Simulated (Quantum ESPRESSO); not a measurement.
# Quantum ESPRESSO run on CuAu (P1, 2 atoms in the cell): self-consistent single point

Method: PBE, GBRV 1.5 ultrasoft (PBE) pseudopotentials (plane waves; Quantum ESPRESSO).

Input:

```fortran
&CONTROL
   calculation = 'scf'
   prefix = 'pwscf'
   outdir = './tmp'
   pseudo_dir = './'
   tprnfor = .true.
   tstress = .true.
/
&SYSTEM
   ibrav = 0
   nat = 2
   ntyp = 2
   ecutwfc = 50
   ecutrho = 400
   occupations = 'smearing'
   smearing = 'fd'
   degauss = 0.0073499
/
&ELECTRONS
   conv_thr = 1e-10
/
ATOMIC_SPECIES
Cu    63.5460  cu_pbe_v1.2.uspp.F.UPF
Au   196.9666  au_pbe_v1.uspp.F.UPF
CELL_PARAMETERS {angstrom}
   2.8507000000     0.0000000000     0.0000000000
   0.0000000000     2.8507000000     0.0000000000
   0.0000000000     0.0000000000     3.5816100000
ATOMIC_POSITIONS {crystal}
Cu    0.4945140000    0.4953120000    0.5034670000
Au    0.0054860000    0.0046880000   -0.0034670000
K_POINTS {automatic}
9 9 7  0 0 0
```

Output (repeated stretches shortened):

```
     G-vector sticks info
     --------------------
     sticks:   dense  smooth     PW     G-vecs:    dense   smooth      PW
     Sum         933     465    145                26559     9327    1649

     bravais-lattice index     =            0
     lattice parameter (alat)  =       5.3870  a.u.
     unit-cell volume          =     196.4165 (a.u.)^3
     number of atoms/cell      =            2
     number of atomic types    =            2
     number of electrons       =        30.00
     number of Kohn-Sham states=           19
     kinetic-energy cutoff     =      50.0000  Ry
     charge density cutoff     =     400.0000  Ry
     scf convergence threshold =      1.0E-10
     mixing beta               =       0.7000
     number of iterations used =            8  plain     mixing
     Exchange-correlation= SLA  PW   PBE  PBE
                           (   1   4   3   4   0   0   0)

     crystal axes: (cart. coord. in units of alat)
               a(1) = (   1.000000   0.000000   0.000000 )
               a(2) = (   0.000000   1.000000   0.000000 )
               a(3) = (   0.000000   0.000000   1.256397 )

     reciprocal axes: (cart. coord. in units 2 pi/alat)
               b(1) = (  1.000000  0.000000  0.000000 )
               b(2) = (  0.000000  1.000000  0.000000 )
               b(3) = (  0.000000  0.000000  0.795927 )

     ./cu_pbe_v1.2.uspp.F.UPF
     Pseudo is Ultrasoft + core correction, Zval = 19.0
     Using radial grid of  867 points,  6 beta functions with:
     Q(r) pseudized with  8 coefficients,  rinner =    1.150   1.150   1.150
                                                       1.150   1.150

     ./au_pbe_v1.uspp.F.UPF
     Pseudo is Ultrasoft + core correction, Zval = 11.0
     Using radial grid of  985 points,  7 beta functions with:
     Q(r) pseudized with  6 coefficients,  rinner =    1.900   1.900   1.900
                                                       1.900   1.900   1.900
                                                       1.900

     atomic species   valence    mass     pseudopotential
     Cu               19.00    63.54600     Cu( 1.00)
     Au               11.00   196.96660     Au( 1.00)

     No symmetry found

   Cartesian axes

     site n.     atom                  positions (alat units)
         1        Cu     tau(   1) = (   0.4945140   0.4953120   0.6325543  )
         2        Au     tau(   2) = (   0.0054860   0.0046880  -0.0043559  )

     number of k points=   284  Fermi-Dirac smearing, width (Ry)=  0.0073

     Number of k-points >= 100: set verbosity='high' to print them.

     Dense  grid:    26559 G-vectors     FFT dimensions: (  36,  36,  45)

     Smooth grid:     9327 G-vectors     FFT dimensions: (  25,  25,  32)

     Initial potential from superposition of free atoms

     starting charge      28.9999, renormalised to      30.0000

     Self-consistent Calculation

     iteration #  1     ecut=    50.00 Ry     beta= 0.70
     Davidson diagonalization with overlap
     ethr =  1.00E-02,  avg # of iterations =  3.0

     total energy              =    -518.22392520 Ry
     estimated scf accuracy    <       1.08383642 Ry

     iteration #  2     ecut=    50.00 Ry     beta= 0.70
     Davidson diagonalization with overlap
     ethr =  3.61E-03,  avg # of iterations =  2.4

     total energy              =    -518.55776174 Ry
     estimated scf accuracy    <       1.20209917 Ry

     iteration #  3     ecut=    50.00 Ry     beta= 0.70
     Davidson diagonalization with overlap
     ethr =  3.61E-03,  avg # of iterations =  2.0

     total energy              =    -518.73906758 Ry
     estimated scf accuracy    <       0.22594424 Ry

   [... 6 blocks of this kind left out ...]

     iteration # 10     ecut=    50.00 Ry     beta= 0.70
     Davidson diagonalization with overlap
     ethr =  1.09E-10,  avg # of iterations =  2.0

     total energy              =    -518.78019120 Ry
     estimated scf accuracy    <          9.4E-10 Ry

     iteration # 11     ecut=    50.00 Ry     beta= 0.70
     Davidson diagonalization with overlap
     ethr =  3.14E-12,  avg # of iterations =  4.0

     End of self-consistent calculation

     Number of k-points >= 100: set verbosity='high' to print the bands.

     the Fermi energy is    15.8047 ev

!    total energy              =    -518.78019120 Ry
     estimated scf accuracy    <          2.6E-11 Ry
     smearing contrib. (-TS)   =      -0.00113510 Ry
     internal energy E=F+TS    =    -518.77905610 Ry

     The total energy is F=E-TS. E is the sum of the following terms:
     one-electron contribution =    -301.14772280 Ry
     hartree contribution      =     175.75673873 Ry
     xc contribution           =    -101.09816973 Ry
     ewald contribution        =    -292.28990230 Ry

     convergence has been achieved in  11 iterations

     Forces acting on atoms (cartesian axes, Ry/au):

     atom    1 type  1   force =     0.00492498    0.00421316   -0.00705424
     atom    2 type  2   force =    -0.00492498   -0.00421316    0.00705424

     Total force =     0.013548     Total SCF correction =     0.000006

          total   stress  (Ry/bohr**3)                   (kbar)     P=       39.31
   0.00023070   0.00000402  -0.00000686           33.94        0.59       -1.01
   0.00000402   0.00023172  -0.00000587            0.59       34.09       -0.86
  -0.00000686  -0.00000587   0.00033935           -1.01       -0.86       49.92

   JOB DONE.
```

The run converged in 11 iterations.

The starting cell comes from a database of computed structures (which also holds hypothetical and non-ambient phases and stackings), without a prior relaxation at this level. Its atoms were displaced at random from the sites of space group no. 123. Spin polarisation is off. With a pressure of about 4 GPa the cell is away from its equilibrium volume at this level.

Cost on one core of a shared machine: roughly 60 s.
